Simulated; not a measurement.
Substrate model: C(111) 1x1 surface, 12 top atoms, 3 bilayers, bottom bilayer H-capped and fixed, every top atom capped by H; cell 7.5 x 8.7 Å; H removed to leave two neighbouring bare sites; about 5 Å thick over the host's atoms, 36 atoms held. These are PBE-D3(BJ) (plane waves to 420 eV, PAW) values and carry that method's errors. Sampling: 2x1x1 k points. Some slab states were started with spin and the others were run without it. Slab thickness, cell and mesh are as stated and are not converged limits. All energies are electronic energies at 0 K, without vibrations. Each state was relaxed from one prepared geometry.

One H2 a cell is brought to C(111):H with two neighbouring bare sites. Relaxed result near the molecule:

```csv
atom,x (Å),y (Å),z (Å)
C(1),1.256,2.171,6.617
C(17),1.264,5.078,6.238
H(29),-0.003,4.354,7.827
H(30),1.261,6.539,7.823
C(34),2.510,2.905,6.279
H(46),3.798,2.159,7.835
C(47),2.519,4.357,6.617
H(92),5.035,4.350,7.823
H(a0),2.274,3.928,8.980
H(a1),2.115,3.663,9.674
```

What is the adsorption energy against the free H2 and the slab before, and how much of it is dispersion?

-0.11 eV (negative: bound); the D3 term gives -0.09 eV of it. Its closest contacts to the rest of the cell: H(a0)...C(47) 2.41 Å, H(a0)...H(29) 2.59 Å, H(a0)...H(46) 2.60 Å.
